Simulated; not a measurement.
Levels about the gap of amorphous hafnia (Hf$_{32}$O$_{64}$) (96 atoms in a cell of 1312 Å³, 8.52 g/cm³; zone centre alone, so wide bands show as single levels with stretches between that a denser mesh fills), at the geometry that PBE relaxed, where it gives 0.0 GPa on a denser mesh. The participation number counts the atoms over which a state spreads; weights are charges in smoothed Voronoi cells. The levels come from a single point, so bond lengths are those of that geometry. Method of the levels: PBE, scalar-relativistic without spin-orbit coupling. Sampling: the zone centre alone; Fermi-Dirac width 0.02 eV; no spin polarisation. At PBE the levels at the filled edge of the gap are localised (band-tail or defect states).

Preparation: random packing, a CHGNet melt and quench, and a DFT relaxation. O atoms were pushed apart under 1.9 Å during the dynamics, to hinder bonds among them. The hot cell started wider than the set density and was brought back towards it in steps. It is the lowest in DFT energy of 4 quenches. It is a model cell: composition and starting density were chosen by hand, and all elements were melted together. No dispersion term was used. Its density started from a set value of 8.50 and ended at 8.52 g/cm³. Cooling (nominally 240 K/ps over its main leg) ran many orders faster than in experiment, which tends to leave more defects and strain. One small periodic cell is one sample of the glass; other quenches scatter about these values. Volume and shape were free in the relaxation.

| E - E(highest filled), eV | filling | participation number | largest on | weight O | weight Hf |
|---|---|---|---|---|---|
| -0.27 | filled | 20.4 | O, 3 neighbours | 0.95 | 0.05 |
| -0.23 | filled | 22.0 | O, 2 neighbours | 0.95 | 0.05 |
| -0.18 | filled | 21.6 | O, 2 neighbours | 0.94 | 0.06 |
| -0.14 | filled | 13.2 | O, 2 neighbours | 0.95 | 0.05 |
| -0.10 | filled | 11.6 | O, 2 neighbours | 0.95 | 0.05 |
| -0.03 | filled | 18.3 | O, 2 neighbours | 0.95 | 0.05 |
| 0.00 | filled | 8.7 | O, 2 neighbours | 0.95 | 0.05 |
| 4.00 | empty | 31.3 | Hf, 5 neighbours | 0.50 | 0.50 |
| 4.09 | empty | 34.7 | Hf, 6 neighbours | 0.40 | 0.60 |
| 4.18 | empty | 26.0 | Hf, 6 neighbours | 0.39 | 0.61 |
| 4.23 | empty | 37.1 | Hf, 6 neighbours | 0.40 | 0.60 |
| 4.28 | empty | 29.2 | Hf, 5 neighbours | 0.42 | 0.58 |
| 4.34 | empty | 25.1 | Hf, 5 neighbours | 0.40 | 0.60 |
| 4.42 | empty | 38.9 | Hf, 5 neighbours | 0.38 | 0.62 |

Most localised among these is the filled level at +0.00 eV, on a O atom, which has 2 neighbours (Hf 1.94 Å, Hf 1.97 Å).
